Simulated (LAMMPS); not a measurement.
Quenches with several potentials: a melt of Cu (fcc) with 25 % of Cu sites Ni, cooled from 2030 K to 300 K at 1e+13 K/s, at zero pressure.

Potentials compared:
- EAM-type CuNi.eam.alloy: classical MD, pair style eam/alloy, file CuNi.eam.alloy (LAMMPS); Onat and Durukanoglu, J Phys Cond Matt, 26, 035404 (2014)
- EAM-type smf7: classical MD, pair style eam, the elements' _smf7.eam files (smf7) (LAMMPS); Foiles, Phys Rev B 32, 7685 (1985)
- EAM-type universal-3 set of Foiles, Baskes and Daw: classical MD, pair style eam, the elements' _u3.eam files (universal-3 set of Foiles, Baskes and Daw) (LAMMPS); Foiles et al, Phys Rev B, 33, 7983 (1986)

```
potential                                                  state                  density  coordination number of Cu by Ni                                                         most common Cu-Cu-Ni angle  energy above the crystal  rough cost (ms per atom and simulated ps)
--------------------------------------------------  ------------  -----------------------  -------------------------------  ---------------------------------------------------------------------------------  ------------------------  -----------------------------------------
EAM-type CuNi.eam.alloy                             crystallised  8.64 g/cm³ (one sample)         3.00 (counted to 3.10 Å)  at the 3° bin centred on 58.5°, after smoothing over three bins (mean of all 97°)             0.021 eV/atom                                     1 to 3
EAM-type smf7                                       part-ordered  8.44 g/cm³ (one sample)         2.94 (counted to 3.26 Å)  at the 3° bin centred on 58.5°, after smoothing over three bins (mean of all 98°)                         -                                   0.3 to 1
EAM-type universal-3 set of Foiles, Baskes and Daw  part-ordered  8.62 g/cm³ (one sample)         3.05 (counted to 3.18 Å)  at the 3° bin centred on 58.5°, after smoothing over three bins (mean of all 97°)             0.060 eV/atom                                     1 to 3
```

Part-ordered: much disorder is left. The total pair distribution function falls only to about 0.3 at its first minimum with smf7 and universal-3, against 0.07 with CuNi.eam.alloy. The energies above the crystal thus belong to different degrees of order.

Costs are rough: whole-run CPU time with set-up and analysis, from shared machines, in bands a factor of about three wide.

Caution: the cell keeps the atom count and shape of the starting crystal, which eases freezing.
